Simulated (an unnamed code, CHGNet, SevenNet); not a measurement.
## How the volume per atom of Rh₂Ge (Pnma, No. 62, 12 atoms in the cell; start mp-22585) moves with the method

No measured value is used here.

```json
[
 {"level (code)": "CHGNet 0.3.0", "value (Å³/atom)": "14.38"},
 {"level (code)": "CHGNet-r²SCAN", "value (Å³/atom)": "14.14"},
 {"level (code)": "SevenNet-l3i5", "value (Å³/atom)": "14.39"},
 {"level (code)": "PBE-D3(BJ) (unnamed code)", "value (Å³/atom)": "13.80"},
 {"level (code)": "PBE-D4 (unnamed code)", "value (Å³/atom)": "13.77"},
 {"level (code)": "r²SCAN-D4 (unnamed code)", "value (Å³/atom)": "13.77"},
 {"level (code)": "r²SCAN+rVV10 (unnamed code)", "value (Å³/atom)": "13.76"}
]
```

The crystal itself was run without spin with PBE-D3(BJ), PBE-D4, r²SCAN-D4, r²SCAN+rVV10; a magnetic state was not tried in these runs. CHGNet 0.3.0, CHGNet-r²SCAN, SevenNet-l3i5, PBE-D3(BJ), PBE-D4, r²SCAN-D4, r²SCAN+rVV10: the relaxation could not lower the start's symmetry, so the cell can be a saddle point above a distorted one. CHGNet-r²SCAN: the cell has another shape than the first-principles one, perhaps another minimum in the same group. The unnamed code's density-functional and Hartree–Fock values are scalar-relativistic unless marked +SOC, with PAW data made under PBE.

Machine-learned potentials (CHGNet 0.3.0, CHGNet-r²SCAN, SevenNet-l3i5) are trained on DFT data: a solid inside that data is no test of them.

A start named mp-… is a Materials Project structure, which need not be a measured phase.

The unnamed code is a quantum-chemistry and plane-wave program.
